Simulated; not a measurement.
The parent structure is MgTe in the zinc blende structure (space group F-43m, No. 216; a = 6.5094 Å). Axes: x, y, z lie along the cube axes.

The values are results of PBE (PAW; 420 eV plane waves; no SOC), not measurements.

For the base:

* **Band gap**: 2.33 eV
* **Electron mass**: 0.17 mₑ (at Γ)

Perturbation: tensor shear ε_xy = +0.29 % (engineering shear γ = 0.0058), atoms relaxed at fixed cell.

Problem. Estimate the effect on the band gap.

Solution. The band gap drops by 0.02 eV (2.33 eV → 2.31 eV).

Problem. Estimate the effect on the electron mass.

Solution. The electron mass is still 0.17 mₑ (at Γ).

With Te present, leaving out spin-orbit coupling can change the band edges. The cells carry an imposed strain or load. Effective masses come from finite differences of ±0.01 Å⁻¹. Whether these cells are dynamically stable was not tested.
